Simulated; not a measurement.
# Effect of Si interstitial (started 1.72 Å from the nearest host atom) on SiC

Start from a 24-atom supercell of SiC in the wurtzite structure (space group P6_3mc, No. 186; a = 3.076 Å, c = 5.048 Å) at its relaxed geometry.

One thing is altered: one Si atom is added in an open site, starting 1.72 Å from the nearest host atom, atoms relaxed at fixed cell.

Level of theory: PBEsol, no spin-orbit coupling, earlier PAW set. Γ-centred 4×4×5 mesh, Fermi–Dirac width 0.01 eV.

```json
[
 {"quantity": "pressure", "base": "0.0 GPa", "changed": "13.9 GPa", "shift": "+13.9 GPa"},
 {"quantity": "gap of the supercell", "base": "2.12 eV", "changed": "zero", "shift": "–"},
 {"quantity": "total moment of the cell", "base": "–", "changed": "0.0 μB", "shift": "–"},
 {"quantity": "largest displacement of a host atom from its site in the perfect cell", "base": "–", "changed": "0.65 Å", "shift": "–"},
 {"quantity": "final site of the added atom", "base": "–", "changed": "3 C at 1.83–2.00 Å and 6 Si at 2.20–2.57 Å", "shift": "–"}
]
```

The SiC host is non-magnetic and was run without spin polarisation. In so small a cell the defect repeats every few ångströms: this is an ordered compound, not a dilute defect. A case with no gap was solved on a k-mesh chosen for an insulator, which is coarse for it. The cell with the added atom has no symmetry (P1), before or after relaxation; another site for the added atom may lie lower in energy. Starting moments died away, wholly or in part, for Si interstitial (started 1.72 Å from the nearest host atom); another magnetic solution may exist. The defect cell is spin-polarised and ends with 0.0 μB.
